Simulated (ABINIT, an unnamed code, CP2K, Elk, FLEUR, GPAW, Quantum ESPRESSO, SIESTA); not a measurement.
# One structure in several programs: Li₂Se (Fm-3m, 3 atoms in the cell)

Self-consistent single point.

```
Li2Se
1.0
    0.00000     2.97605     2.97605
    2.97605     0.00000     2.97605
    2.97605     2.97605     0.00000
Li Se
2 1
Direct
  0.75000   0.75000   0.75000
  0.25000   0.25000   0.25000
  0.00000   0.00000   0.00000
```

All programs got the same cell, k-point mesh and kind of occupations (in the unnamed code's words: kpoints.mp_grid.grid = 7 7 7; scf.occupations.method = fermi_dirac; scf.occupations.width = 0.01 eV); potentials, basis and cutoffs are each program's usual ones.

```json
[
 {"code": "Elk", "model": "PBE, all-electron FP-LAPW, Elk's shipped species files, APW+lo basis with extra local orbitals", "pressure (GPa)": "–", "gap on the mesh (eV)": "3.090", "k-points": "20", "cutoff": "rgkmax 8"},
 {"code": "ABINIT", "model": "PBE, norm-conserving pseudopotentials (PseudoDojo nc-sr-05 PBE standard)", "pressure (GPa)": "0.98", "gap on the mesh (eV)": "3.098", "k-points": "20", "cutoff": "86 Ry"},
 {"code": "GPAW", "model": "PBE, GPAW PAW datasets PBE (gpaw-data 1.0.1)", "pressure (GPa)": "1.38", "gap on the mesh (eV)": "3.090", "k-points": "20", "cutoff": "600 eV"},
 {"code": "Quantum ESPRESSO", "model": "PBE, GBRV 1.5 ultrasoft (PBE) pseudopotentials", "pressure (GPa)": "0.99", "gap on the mesh (eV)": "3.091", "k-points": "20", "cutoff": "40 Ry"},
 {"code": "SIESTA", "model": "GGA PBE, numerical atomic orbitals DZP, PseudoDojo PBE standard norm-conserving potentials (rewritten from UPF to PSML)", "pressure (GPa)": "1.58", "gap on the mesh (eV)": "3.315", "k-points": "172", "cutoff": "grid 400 Ry"},
 {"code": "CP2K", "model": "PBE, GPW, DZVP-MOLOPT-SR-GTH basis, GTH-PBE potentials (GTH_POTENTIALS)", "pressure (GPa)": "1.42", "gap on the mesh (eV)": "3.452", "k-points": "172", "cutoff": "grid 400 Ry"},
 {"code": "unnamed code", "model": "PBE, default PAW files", "pressure (GPa)": "0.96", "gap on the mesh (eV)": "3.097", "k-points": "20", "cutoff": "default"},
 {"code": "FLEUR", "model": "PBE, all-electron FLAPW (FLEUR), scalar-relativistic valence", "pressure (GPa)": "–", "gap on the mesh (eV)": "3.236", "k-points": "20", "cutoff": "Kmax 3.8 1/bohr"}
]
```

A dash marks a value that a program does not give, or that is left out as unsure.

Gaps are read on the mesh. Another mesh or the band path gives a smaller gap, so these values are not converged in the mesh.

The spread over the programs that give each value: pressure within 0.62 GPa; gap on the mesh within 0.362 eV.

The starting cell comes from a database of computed structures (which also holds hypothetical and non-ambient phases and stackings), without a prior relaxation at this level. On the unnamed code's run: Another mesh or the band path of this cell gives a smaller gap, so this value is not converged in the mesh.

Task: Why do the programs differ, and what cannot be compared?

Result: Differences of this kind can come from the potentials, where these differ, and from what each basis and cutoff leave unconverged. The valence holds different numbers of electrons (ABINIT 22, GPAW 8, Quantum ESPRESSO 12, SIESTA 22, CP2K 12, the unnamed code 22, FLEUR 18). The zero of total energies and Fermi levels follows the potentials and each program's conventions, so they are not compared here. SIESTA and CP2K use small atom-centred bases, whose incompleteness enters pressures, forces and empty levels differently from a plane-wave cutoff. Elk and FLEUR treat all electrons, but the usual bases taken here (sphere radii, linearisation, local orbitals, empty states) were not tested for convergence, so the values are no reference for the others. The unnamed code's pressure is given at a fixed set of plane waves, as the other plane-wave codes print theirs. The programs reduce the same mesh by symmetry to different extents, which changes the work and not the result. In the gap, SIESTA (by 0.221), CP2K (by 0.358) and FLEUR (by 0.142) lie more than 0.12 eV from the median of the plane-wave programs.

Keys are those of the unnamed code.
